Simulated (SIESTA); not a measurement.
# Converging the k-point mesh: Sc (P-3m1, 2 atoms in the cell)

```
CELL_PARAMETERS angstrom
      1.65996    -2.87514     0.00000
      1.65996     2.87514     0.00000
      0.00000     0.00000     5.28581
ATOMIC_POSITIONS crystal
  Sc 0.33333 0.66667 0.25946
  Sc 0.66667 0.33333 0.75000
```

Level of theory: GGA PBE, numerical atomic orbitals DZP, PseudoDojo PBE standard norm-conserving potentials (rewritten from UPF to PSML) (SIESTA 5.4.2).

Base settings: XC.functional = GGA; XC.authors = PBE; potentials = PseudoDojo PBE standard; PAO.BasisSize = DZP; PAO.EnergyShift = 0.01 Ry; MeshCutoff = 400 Ry; kgrid.MonkhorstPack = 6 6 3; OccupationFunction = FD; ElectronicTemperature = 0.1 eV; MaxSCFIterations = 150.

The second cell is the first with its lattice scaled by 0.98.

Only quantities that move along the ladder and can be compared are tabulated.

The starting cell has typed, rounded lattice constants, without a prior relaxation at this level. Its lattice was rescaled by up to half a per cent. One atom was moved a little off its site on purpose. Values carry the incompleteness of an atom-centred basis. Without a gap this mesh is coarse (it stands for a supercell whose shortest vector is 16 Å).

Steps (kgrid.MonkhorstPack): 2 2 1; 2 2 2; 3 3 2; 4 4 2; 5 5 3; 6 6 3; 6 6 4; 7 7 4; 8 8 5; 9 9 5; 10 10 6; 11 11 6; 12 12 7; 13 13 7; 16 16 9; 20 20 11; 22 22 12; 27 27 15.

**Question.** What is the coarsest kgrid.MonkhorstPack that holds the pressure within 1 GPa of the last step, with all finer ones?

**Answer.** 3 3 2; the step before is off by 5.0 GPa.

**Question.** What is the coarsest kgrid.MonkhorstPack that holds the free energy within 0.5 meV/atom of the last step, with all finer ones?

**Answer.** 9 9 5; the step before is off by 0.71 meV/atom.

**Question.** What is the coarsest kgrid.MonkhorstPack that holds the forces within 0.01 eV/Å of the last step, with all finer ones?

**Answer.** 5 5 3; the step before is off by 0.015 eV/Å.

```tsv
kgrid.MonkhorstPack	free energy less the last step's (meV/atom)	energy of the compressed cell less the first (meV/atom)	pressure (GPa)	largest difference of a force vector from the last step's (eV/Å)
2 2 1	-310.02	-78.46	-8.99	0.002
2 2 2	-253.59	-60.36	-7.48	0.003
3 3 2	77.01	-13.65	-3.04	0.003
4 4 2	-1.99	-3.25	-2.03	0.015
5 5 3	9.43	-5.61	-2.21	0.001
6 6 3	3.92	-8.21	-2.42	0.005
6 6 4	-0.86	-8.64	-2.49	0.002
7 7 4	-1.82	-8.75	-2.50	0.002
8 8 5	0.71	-7.82	-2.42	0.000
9 9 5	-0.20	-8.03	-2.44	0.000
10 10 6	0.09	-8.04	-2.43	0.001
11 11 6	0.08	-8.06	-2.44	0.000
12 12 7	-0.08	-8.08	-2.44	0.000
13 13 7	0.00	-8.06	-2.44	0.000
16 16 9	0.00	-8.06	-2.44	0.000
20 20 11	0.00	-8.06	-2.44	0.000
22 22 12	0.00	-8.06	-2.44	0.000
27 27 15	0.00	-8.06	-2.44	0.000
```

The energy difference between the two cells stays within 1 meV/atom of the last step's from 6 6 3 on, the total only from 8 8 5 on: much of the error is common to both cells and cancels.
